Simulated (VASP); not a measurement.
CaF2: stress against strain

CaF2 (fluorite, Fm-3m, 13.987 Å³/atom and stress up to 0.12 GPa in the relaxed cell, cube axes along x, y and z) under an equal strain ε along x and y, with z held. PBE in VASP (plane waves, PAW), 600 eV, 10×10×10 Γ-centred mesh, Gaussian smearing 0.05 eV; ions are relaxed, or left where forces stay under 0.02 eV/Å, within the symmetry of each cell. Stress is positive for a compressed cell.

Here s stands for strain and y for stress xx.

| strain (%) | stress xx (GPa) |
|---|---|
| -3.00 | ? |
| -1.50 | 3.00 |
| -1.00 | 1.91 |
| -0.50 | 0.87 |
| 0.00 | -0.12 |
| 0.50 | -1.07 |
| 1.00 | -1.98 |
| 1.50 | -2.85 |

The 7 complete rows are fitted with a straight line, y against s. Means: s 0, y -0.034. About the means, the sum of products is -13.635 and the sum of squares of s is 7.0000; the slope is their ratio. Least squares gives y = -0.034 - 1.9479·s. Residuals (row less fit): 0.112, -0.004, -0.070, -0.086, -0.062, 0.002, 0.106; standard error 0.089 (degrees of freedom: 5). The slope gives the elastic constants C11 + C12 = 195 ± 3 GPa (± standard error of the fit, which holds the terms cut off).

Q: Estimate the missing y (s = -3.00); what did the run itself give?

A: y = -0.034 - 1.9479 × (-3.0) = 5.810 GPa. The calculation gives 6.58 GPa, 0.770 GPa above the prediction (8.2 % of the range of y in the table). The row lies outside the fitted rows, so this is an extrapolation. From the scatter of the fitted rows alone, a prediction at this place has a standard error of 0.139 GPa, so the miss is 5.5 times that.

A polynomial of degree 2 through the 12 other runs of the series gives 6.53 there, so most of the miss is curvature that the fit leaves out. Rows are the converged runs of the series near zero and its far end, less any whose ions stayed unrelaxed beside relaxed ones; series whose fitted rows scatter by over a few per cent of the range, as at a crossing or softening among them, aren't shown in this form. Most that stay on the fit to the last digits aren't either.
